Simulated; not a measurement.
Structure of liquid or glassy (it is in mid-quench) Al28O45B2 (periodic cell): The frame is taken from the quench, at a set temperature of 2175 K (mean kinetic temperature of the ramp that ends there 2503 K), run with the CHGNet potential and a short-range wall. O atoms were pushed apart under 1.9 Å during the dynamics, to hinder bonds among them. The volume is set by the preparation, not predicted. It is a model cell: composition and starting density were chosen by hand, and all elements were melted together. The stretch lasted under a few ps.

```yaml
crystal:
  lattice:
    - [9.38329, 0.00000, 0.00000]
    - [0.00000, 9.38329, 0.00000]
    - [0.00000, 0.00000, 9.38329]
  atoms:
    - { symbol: Al, position: [0.68868, 0.36984, 0.07806] }
    - { symbol: Al, position: [0.70152, 0.15411, 0.83210] }
    - { symbol: Al, position: [0.89730, 0.65245, 0.24749] }
    - { symbol: Al, position: [0.30019, 0.07854, 0.49848] }
    - { symbol: Al, position: [0.11018, 0.22233, 0.96763] }
    - { symbol: Al, position: [0.34047, 0.52486, 0.99226] }
    - { symbol: Al, position: [0.16919, 0.72810, 0.11458] }
    - { symbol: Al, position: [0.30824, 0.05824, 0.17798] }
    - { symbol: Al, position: [0.89966, 0.62476, 0.92294] }
    - { symbol: Al, position: [0.67359, 0.25217, 0.52074] }
    - { symbol: Al, position: [0.73948, 0.61940, 0.48743] }
    - { symbol: Al, position: [0.85649, 0.17622, 0.26424] }
    - { symbol: Al, position: [0.40335, 0.02430, 0.71884] }
    - { symbol: Al, position: [0.62152, 0.79877, 0.90139] }
    - { symbol: Al, position: [0.84809, 0.95012, 0.06121] }
    - { symbol: Al, position: [0.09666, 0.76600, 0.53100] }
    - { symbol: Al, position: [0.30504, 0.75902, 0.76837] }
    - { symbol: Al, position: [0.78825, 0.93721, 0.65833] }
    - { symbol: Al, position: [0.90926, 0.37373, 0.65595] }
    - { symbol: Al, position: [0.42644, 0.24705, 0.96678] }
    - { symbol: Al, position: [0.15275, 0.42996, 0.42552] }
    - { symbol: Al, position: [0.09245, 0.95066, 0.30754] }
    - { symbol: Al, position: [0.53204, 0.75764, 0.56605] }
    - { symbol: Al, position: [0.46077, 0.44262, 0.60986] }
    - { symbol: Al, position: [0.18042, 0.48604, 0.77568] }
    - { symbol: Al, position: [0.57635, 0.73259, 0.14978] }
    - { symbol: Al, position: [0.05850, 0.01383, 0.76907] }
    - { symbol: Al, position: [0.58386, 0.03411, 0.20684] }
    - { symbol: O, position: [0.73432, 0.65110, 0.30125] }
    - { symbol: O, position: [0.99203, 0.48665, 0.79299] }
    - { symbol: O, position: [0.47278, 0.68860, 0.99232] }
    - { symbol: O, position: [0.48614, 0.80873, 0.76514] }
    - { symbol: O, position: [0.72809, 0.79757, 0.07734] }
    - { symbol: O, position: [0.96334, 0.87480, 0.66532] }
    - { symbol: O, position: [0.75788, 0.40709, 0.53670] }
    - { symbol: O, position: [0.46812, 0.63482, 0.26564] }
    - { symbol: O, position: [0.68527, 0.11203, 0.39007] }
    - { symbol: O, position: [0.57216, 0.57167, 0.55942] }
    - { symbol: O, position: [0.46563, 0.88880, 0.19958] }
    - { symbol: O, position: [0.24302, 0.15843, 0.33637] }
    - { symbol: O, position: [0.22507, 0.37944, 0.96785] }
    - { symbol: O, position: [0.70545, 0.80951, 0.53364] }
    - { symbol: O, position: [0.26764, 0.13299, 0.01661] }
    - { symbol: O, position: [0.52778, 0.29281, 0.66171] }
    - { symbol: O, position: [0.36944, 0.51769, 0.76113] }
    - { symbol: O, position: [0.31632, 0.50746, 0.42435] }
    - { symbol: O, position: [0.75401, 0.64822, 0.82720] }
    - { symbol: O, position: [0.30072, 0.18643, 0.63245] }
    - { symbol: O, position: [0.75246, 0.33476, 0.89672] }
    - { symbol: O, position: [0.78379, 0.34933, 0.25051] }
    - { symbol: O, position: [0.20337, 0.91247, 0.15833] }
    - { symbol: O, position: [0.27511, 0.55008, 0.18635] }
    - { symbol: O, position: [0.17849, 0.64968, 0.65628] }
    - { symbol: O, position: [0.50962, 0.09772, 0.85785] }
    - { symbol: O, position: [0.93922, 0.59763, 0.47483] }
    - { symbol: O, position: [0.03735, 0.75044, 0.31586] }
    - { symbol: O, position: [0.08408, 0.33646, 0.56868] }
    - { symbol: O, position: [0.76894, 0.12708, 0.64629] }
    - { symbol: O, position: [0.85368, 0.48810, 0.09179] }
    - { symbol: O, position: [0.99169, 0.27609, 0.10616] }
    - { symbol: O, position: [0.98054, 0.69293, 0.07909] }
    - { symbol: O, position: [0.74795, 0.09179, 0.10603] }
    - { symbol: O, position: [0.02298, 0.18826, 0.80780] }
    - { symbol: O, position: [0.46236, 0.16679, 0.16236] }
    - { symbol: O, position: [0.20620, 0.90266, 0.47685] }
    - { symbol: O, position: [0.20466, 0.65446, 0.90915] }
    - { symbol: O, position: [0.01161, 0.98363, 0.97570] }
    - { symbol: O, position: [0.03378, 0.46063, 0.27062] }
    - { symbol: O, position: [0.92186, 0.96531, 0.24640] }
    - { symbol: O, position: [0.45296, 0.96408, 0.52785] }
    - { symbol: O, position: [0.73574, 0.94508, 0.85714] }
    - { symbol: O, position: [0.22262, 0.93432, 0.78269] }
    - { symbol: O, position: [0.50984, 0.43221, 0.03748] }
    - { symbol: B, position: [0.92588, 0.39736, 0.19055] }
    - { symbol: B, position: [0.36112, 0.55456, 0.29297] }
```

Computed with PBE, scalar-relativistic without spin-orbit coupling (plane waves to 420 eV, PAW). Sampling: the zone centre alone; Fermi-Dirac width 0.1 eV; no spin polarisation.

### Question
What static pressure (without the ions' kinetic part) does the frame have on this sampling and cutoff?

### Answer
2.98 GPa

### Question
Which atoms bear the largest forces, and how large is the r.m.s. force component?

### Answer
O52 (7.54 eV/Å along [-0.68, 0.05, -0.73]), O56 (5.26 eV/Å along [0.83, 0.49, 0.28]), Al16 (5.17 eV/Å along [-0.83, -0.56, -0.05]), Al11 (5.06 eV/Å along [0.93, -0.34, -0.16]), Al26 (4.95 eV/Å along [-0.55, -0.35, 0.76]), Al21 (4.94 eV/Å along [-0.97, -0.11, -0.23]), Al4 (4.83 eV/Å along [-0.23, -0.39, -0.89]), Al17 (4.75 eV/Å along [-0.70, -0.51, 0.49]). The r.m.s. component is 1.95 eV/Å.
